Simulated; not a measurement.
## Step by step: energy change on adding O to slab B from O2 (gas)

Consider the energy change on adding O to slab B from O2 (gas). Reaction: cell B + 1/2 O2 (gas) → cell A. Negative: the products are lower in energy.

A: a slab of HfC (rock salt, Fm-3m) cut along (100), 9 atoms, oblique cell of 3.29 × 4.65 Å (10.8 Å²), symmetry Pm within 0.02 Å, 8.1 Å thick under 17 Å of vacuum, in-plane vectors held at the crystal's; planes from bottom to top: HfC × 4 | O, its two faces unlike (dipole correction applied); added, foreign or displaced atoms, above the top plane: O bound to 1 C at 1.43 Å; against B it holds O more, on a cell with two atoms a plane. Spin state of A with PBE: no moments.

B: a slab of HfC (rock salt, Fm-3m) cut along (100), 8 atoms, oblique cell of 3.29 × 4.65 Å (10.8 Å²), symmetry P4/nmm within 0.02 Å, 7.0 Å thick under 16 Å of vacuum, in-plane vectors held at the crystal's; planes from bottom to top: HfC × 4; all atoms within 0.5 Å of the crystal's sites, in a cell too small to show a reconstruction; spin state with PBE: run without spin.

Setting: static, neutral cells (PAW) whose structures rest at the PBE level. The program runs with its PAW set soft_1. Other levels take these structures. The lattices are those relaxed with PBE, so at other levels the solids can be strained, which adds to the spread. A dispersion term (D3(BJ), or D4 for r2SCAN) was computed beside these levels and is taken off wherever the name lacks it. Space groups of crystals are read within 0.01 Å. The runs are scalar-relativistic, without spin-orbit coupling.

Total energies of the cells in eV, at zero smearing width. They compare only within one column; the weights balance every element.

```
cell                     atoms  weight           PBE     r2SCAN+D4
-----------------------  -----  ------  ------------  ------------
A: HfC(100) slab with O      9      +1  -64465.09341  -64517.17040
B: HfC(100) slab             8      −1  -63897.58802  -63948.45356
O2 (gas)                     2    −1/2   -1129.95062   -1131.97467
```

PBE: (-64465.09341) − (-63897.58802) − 1/2 × (-1129.95062) = -2.530 eV.

r2SCAN+D4: (-64517.17040) − (-63948.45356) − 1/2 × (-1131.97467) = -2.730 eV.

What follows from the PBE value: Per mole of the reaction as written, -2.530 eV × 96.485 = -244.1 kJ.
